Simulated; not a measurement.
Take Bi2Te3 in the Bi2Te3 type structure (space group R-3m, No. 166; a = 4.3871 Å, c = 30.2858 Å (hexagonal axes)) as the base. Axes: x lies along a and z along c of the hexagonal cell.

(Cell as relaxed with PBE-D3(BJ).)

Levels (PAW): PBE-D3(BJ) (420 eV, no spin-orbit coupling); r2SCAN+rVV10 (500 eV, no SOC).

Each level relaxes its own structure.

```json
[
 {"base": "volume per atom", "PBE-D3(BJ)": "33.65 Å³", "r2SCAN+rVV10": "34.99 Å³"},
 {"base": "lattice parameter a", "PBE-D3(BJ)": "4.387 Å", "r2SCAN+rVV10": "4.395 Å"},
 {"base": "band gap", "PBE-D3(BJ)": "0.26 eV", "r2SCAN+rVV10": "0.68 eV"}
]
```

Modification: a pure shear with ε_xy = ε_yx = -0.0085, atoms relaxed at fixed cell.

| quantity | PBE-D3(BJ) | r2SCAN+rVV10 |
|---|---|---|
| largest internal atomic displacement | 0.018 Å | 0.024 Å |
| band gap | 0.24 eV | 0.65 eV |
| stress (xx, yy, zz, yz, xz, xy; compression positive) | (0.01, 0.01, 0.02, -0.01, -0.31, 0.48) GPa | (0.00, 0.01, 0.00, 0.00, -0.18, 0.44) GPa |

PBE-D3(BJ)'s largest internal atomic displacement lies 0.006 Å below r2SCAN+rVV10's; PBE-D3(BJ)'s band gap lies 0.41 eV below r2SCAN+rVV10's. Neither level is exact; r2SCAN+rVV10 is the comparison here, not a measurement.

With Bi and Te present, leaving out spin-orbit coupling can change the band edges. The cells carry an imposed strain or load. No phonon test of stability was made. The zero or small gap of Bi2Te3 can change with the level of theory.
